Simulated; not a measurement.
Results of PBE-D4 (PAW) for HgBr (I4/mmm, No. 139).

Numerical settings: plane-wave cutoff 500 eV, scalar-relativistic PAW data made under PBE.

Computed at the level's own relaxed cell.

### Question
Estimate the volume per atom, lattice constant a and c axis length that the calculation returns.

### Answer

- volume per atom: 30.50 Å³/atom
- lattice constant a: 4.651 Å
- c axis length: 11.282 Å

Spin–orbit coupling is not included; it can shift volumes and moduli of such heavy elements.

Cost on a shared machine: around 70 core-seconds (rough).
